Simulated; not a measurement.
```yaml
crystal:
  lattice:
    - [26.00000, 0.00000, 0.00000]
    - [0.00000, 24.00000, 0.00000]
    - [0.00000, 0.00000, 2.68720]
  atoms:
    - { symbol: Ru, position: [0.21790, 0.41024, 0.00000] }
    - { symbol: Ru, position: [0.21790, 0.58976, 0.00000] }
    - { symbol: Ru, position: [0.24832, 0.32331, 0.50000] }
    - { symbol: Ru, position: [0.24414, 0.50000, 0.50000] }
    - { symbol: Ru, position: [0.24832, 0.67669, 0.50000] }
    - { symbol: Ru, position: [0.30377, 0.40846, 0.50000] }
    - { symbol: Ru, position: [0.30377, 0.59154, 0.50000] }
    - { symbol: Ru, position: [0.33301, 0.32013, 0.00000] }
    - { symbol: Ru, position: [0.33313, 0.50000, 0.00000] }
    - { symbol: Ru, position: [0.33301, 0.67987, 0.00000] }
    - { symbol: Ru, position: [0.39781, 0.23587, 0.00000] }
    - { symbol: Ru, position: [0.39428, 0.41019, 0.00000] }
    - { symbol: Ru, position: [0.39428, 0.58981, 0.00000] }
    - { symbol: Ru, position: [0.39781, 0.76413, 0.00000] }
    - { symbol: Ru, position: [0.42490, 0.32144, 0.50000] }
    - { symbol: Ru, position: [0.42495, 0.50000, 0.50000] }
    - { symbol: Ru, position: [0.42490, 0.67856, 0.50000] }
    - { symbol: Ru, position: [0.48360, 0.23483, 0.50000] }
    - { symbol: Ru, position: [0.48495, 0.41054, 0.50000] }
    - { symbol: Ru, position: [0.48495, 0.58946, 0.50000] }
    - { symbol: Ru, position: [0.48360, 0.76517, 0.50000] }
    - { symbol: Ru, position: [0.51498, 0.32152, 0.00000] }
    - { symbol: Ru, position: [0.51509, 0.50000, 0.00000] }
    - { symbol: Ru, position: [0.51498, 0.67848, 0.00000] }
    - { symbol: Ru, position: [0.57555, 0.23481, 0.00000] }
    - { symbol: Ru, position: [0.57568, 0.41053, 0.00000] }
    - { symbol: Ru, position: [0.57568, 0.58947, 0.00000] }
    - { symbol: Ru, position: [0.57555, 0.76519, 0.00000] }
    - { symbol: Ru, position: [0.60448, 0.32104, 0.50000] }
    - { symbol: Ru, position: [0.60590, 0.50000, 0.50000] }
    - { symbol: Ru, position: [0.60448, 0.67896, 0.50000] }
    - { symbol: Ru, position: [0.66125, 0.23568, 0.50000] }
    - { symbol: Ru, position: [0.66671, 0.41009, 0.50000] }
    - { symbol: Ru, position: [0.66671, 0.58991, 0.50000] }
    - { symbol: Ru, position: [0.66125, 0.76432, 0.50000] }
    - { symbol: Ru, position: [0.69755, 0.31961, 0.00000] }
    - { symbol: Ru, position: [0.69690, 0.50000, 0.00000] }
    - { symbol: Ru, position: [0.69755, 0.68039, 0.00000] }
    - { symbol: Ru, position: [0.75662, 0.41100, 0.00000] }
    - { symbol: Ru, position: [0.75662, 0.58900, 0.00000] }
    - { symbol: Ru, position: [0.77997, 0.32518, 0.50000] }
    - { symbol: Ru, position: [0.78453, 0.50000, 0.50000] }
    - { symbol: Ru, position: [0.77997, 0.67482, 0.50000] }
```

The numbers are results of PBE (plane waves to 420 eV, PAW), not measurements. Mesh 1×1×24. No spin polarisation, so a magnetic state wasn't tested. Periodic along z alone, with about 11 Å of vacuum beside it. A model structure. Symmetry and one short period hold its shape; lower forms weren't sought. Buckling under compression is shut out by symmetry and the short period.

Task: Say what this body is, and give its properties.

Result: Bare Ru wire along [11-20], 43 atoms a period. An idealised model, cut from the bulk lattice.
```
Item                                                           Result
-----------------------------------------------  --------------------
largest distance between nuclei across the axis               16.19 Å
energy over the bulk Ru                                 +629 meV/atom
PBE gap                                          none (under 0.01 eV)
axial stiffness dF/dε                                         1060 nN
```
